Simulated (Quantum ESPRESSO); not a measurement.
Input and output of a self-consistent single point for LuSi2Cu2 (I4/mmm, 5 atoms in the cell) (Quantum ESPRESSO)

Method of the run: PBEsol, PSlibrary PAW (PBE) pseudopotentials (plane waves; Quantum ESPRESSO).

Input as run:

```fortran
&CONTROL
    calculation = 'scf'
    prefix = 'scf'
    outdir = './tmp'
    pseudo_dir = './'
    tprnfor = .true.
    tstress = .true.
/
&SYSTEM
    ibrav = 0
    nat = 5
    ntyp = 3
    ecutwfc = 50
    ecutrho = 400
    occupations = 'smearing'
    smearing = 'mp'
    degauss = 0.0073499
    input_dft = 'pbesol'
/
&ELECTRONS
    conv_thr = 1.0d-10
    mixing_beta = 0.4
/
ATOMIC_SPECIES
Lu   174.9668  Lu.pbe-spdn-kjpaw_psl.1.0.0.UPF
Si    28.0850  Si.pbe-n-kjpaw_psl.1.0.0.UPF
Cu    63.5460  Cu.pbe-dn-kjpaw_psl.1.0.0.UPF
ATOMIC_POSITIONS {alat}
Lu    0.0000000000    0.0000000000    0.0000000000
Si    0.0000000000    0.0000000000    1.0785847454
Si    0.0000000000    0.0000000000    0.6725350803
Cu    0.0000000000    0.3416100401    0.4377799564
Cu    0.3416100401    0.0000000000    0.4377799564
K_POINTS {automatic}
10 10 10  0 0 0
CELL_PARAMETERS {angstrom}
  -1.9416500000     1.9416500000     4.9765250000
   1.9416500000    -1.9416500000     4.9765250000
   1.9416500000     1.9416500000    -4.9765250000
```

Output (repeated stretches shortened):

```
     file Lu.pbe-spdn-kjpaw_psl.1.0.0.UPF: wavefunction(s)  5S 5P 5D renormalized
     file Si.pbe-n-kjpaw_psl.1.0.0.UPF: wavefunction(s)  3S 3P renormalized
     file Cu.pbe-dn-kjpaw_psl.1.0.0.UPF: wavefunction(s)  4S 3D renormalized

     Message from routine setup:
     using ibrav=0 with symmetry is DISCOURAGED, use correct ibrav instead
     G-vector sticks info
     --------------------
     sticks:   dense  smooth     PW     G-vecs:    dense   smooth      PW
     Sum        3103    1557    537                68503    24191    4921

     bravais-lattice index     =            0
     lattice parameter (alat)  =      10.7409  a.u.
     unit-cell volume          =     506.4361 (a.u.)^3
     number of atoms/cell      =            5
     number of atomic types    =            3
     number of electrons       =        41.00
     number of Kohn-Sham states=           25
     kinetic-energy cutoff     =      50.0000  Ry
     charge density cutoff     =     400.0000  Ry
     scf convergence threshold =      1.0E-10
     mixing beta               =       0.4000
     number of iterations used =            8  plain     mixing
     Exchange-correlation= PBESOL
                           (   1   4  10   8   0   0   0)

     crystal axes: (cart. coord. in units of alat)
               a(1) = (  -0.341610   0.341610   0.875560 )
               a(2) = (   0.341610  -0.341610   0.875560 )
               a(3) = (   0.341610   0.341610  -0.875560 )

     reciprocal axes: (cart. coord. in units 2 pi/alat)
               b(1) = (  0.000000  1.463657  0.571063 )
               b(2) = (  1.463657  0.000000  0.571063 )
               b(3) = (  1.463657  1.463657  0.000000 )

     ./Lu.pbe-spdn-kjpaw_psl.1.0.0.UPF
     Pseudo is Projector augmented-wave + core cor, Zval = 11.0
     Shape of augmentation charge: PSQ
     Using radial grid of 1271 points,  6 beta functions with:
     Q(r) pseudized with 0 coefficients

     ./Si.pbe-n-kjpaw_psl.1.0.0.UPF
     Pseudo is Projector augmented-wave + core cor, Zval =  4.0
     Shape of augmentation charge: PSQ
     Using radial grid of 1141 points,  6 beta functions with:
     Q(r) pseudized with 0 coefficients

     ./Cu.pbe-dn-kjpaw_psl.1.0.0.UPF
     Pseudo is Projector augmented-wave + core cor, Zval = 11.0
     Shape of augmentation charge: PSQ
     Using radial grid of 1199 points,  6 beta functions with:
     Q(r) pseudized with 0 coefficients

     atomic species   valence    mass     pseudopotential
     Lu               11.00   174.96680     Lu( 1.00)
     Si                4.00    28.08500     Si( 1.00)
     Cu               11.00    63.54600     Cu( 1.00)

     16 Sym. Ops., with inversion, found

   Cartesian axes

     site n.     atom                  positions (alat units)
         1        Lu     tau(   1) = (   0.0000000   0.0000000   0.0000000  )
         2        Si     tau(   2) = (   0.0000000   0.0000000   1.0785847  )
         3        Si     tau(   3) = (   0.0000000   0.0000000   0.6725351  )
         4        Cu     tau(   4) = (   0.0000000   0.3416100   0.4377800  )
         5        Cu     tau(   5) = (   0.3416100   0.0000000   0.4377800  )

     number of k points=   102  Methfessel-Paxton smearing, width (Ry)=  0.0073

     Number of k-points >= 100: set verbosity='high' to print them.

     Dense  grid:    68503 G-vectors     FFT dimensions: (  72,  72,  72)

     Smooth grid:    24191 G-vectors     FFT dimensions: (  50,  50,  50)

     Initial potential from superposition of free atoms

     starting charge      40.9827, renormalised to      41.0000

     Self-consistent Calculation

     iteration #  1     ecut=    50.00 Ry     beta= 0.40
     Davidson diagonalization with overlap
     ethr =  1.00E-02,  avg # of iterations =  2.5

     total energy              =   -1170.66818807 Ry
     estimated scf accuracy    <       0.77498642 Ry

     iteration #  2     ecut=    50.00 Ry     beta= 0.40
     Davidson diagonalization with overlap
     ethr =  1.89E-03,  avg # of iterations =  2.6

     total energy              =   -1170.92281738 Ry
     estimated scf accuracy    <       1.07166957 Ry

     iteration #  3     ecut=    50.00 Ry     beta= 0.40
     Davidson diagonalization with overlap
     ethr =  1.89E-03,  avg # of iterations =  2.0

     total energy              =   -1171.00909244 Ry
     estimated scf accuracy    <       0.04368550 Ry

   [... 9 blocks of this kind left out ...]

     iteration # 13     ecut=    50.00 Ry     beta= 0.40
     Davidson diagonalization with overlap
     ethr =  1.67E-12,  avg # of iterations =  2.0

     total energy              =   -1171.02816440 Ry
     estimated scf accuracy    <          1.2E-10 Ry

     iteration # 14     ecut=    50.00 Ry     beta= 0.40
     Davidson diagonalization with overlap
     ethr =  2.84E-13,  avg # of iterations =  4.5

     End of self-consistent calculation

     Number of k-points >= 100: set verbosity='high' to print the bands.

     the Fermi energy is    12.1281 ev

!    total energy              =   -1171.02816440 Ry
     estimated scf accuracy    <          1.5E-11 Ry
     smearing contrib. (-TS)   =      -0.00004896 Ry
     internal energy E=F+TS    =   -1171.02811544 Ry

     The total energy is F=E-TS. E is the sum of the following terms:
     one-electron contribution =    -105.56440949 Ry
     hartree contribution      =      94.83593798 Ry
     xc contribution           =    -156.33069091 Ry
     ewald contribution        =    -223.33852823 Ry
     one-center paw contrib.   =    -780.63042478 Ry

     convergence has been achieved in  14 iterations

     Forces acting on atoms (cartesian axes, Ry/au):

     atom    1 type  1   force =     0.00000000    0.00000000    0.00000000
     atom    2 type  2   force =     0.00000000    0.00000000    0.00315584
     atom    3 type  2   force =     0.00000000    0.00000000   -0.00315584
     atom    4 type  3   force =     0.00000000    0.00000000    0.00000000
     atom    5 type  3   force =    -0.00000000   -0.00000000    0.00000000

     Total force =     0.004463     Total SCF correction =     0.000003

          total   stress  (Ry/bohr**3)                   (kbar)     P=      -26.73
  -0.00017760  -0.00000000  -0.00000000          -26.13       -0.00       -0.00
  -0.00000000  -0.00017760  -0.00000000           -0.00      -26.13       -0.00
  -0.00000000  -0.00000000  -0.00018982           -0.00       -0.00      -27.92

   JOB DONE.
```

The run converged in 14 iterations.

The starting cell comes from a database of computed structures (which also holds hypothetical and non-ambient phases and stackings), without a prior relaxation at this level. Spin polarisation is off.

Cost on one core of a shared machine: roughly 4 min.
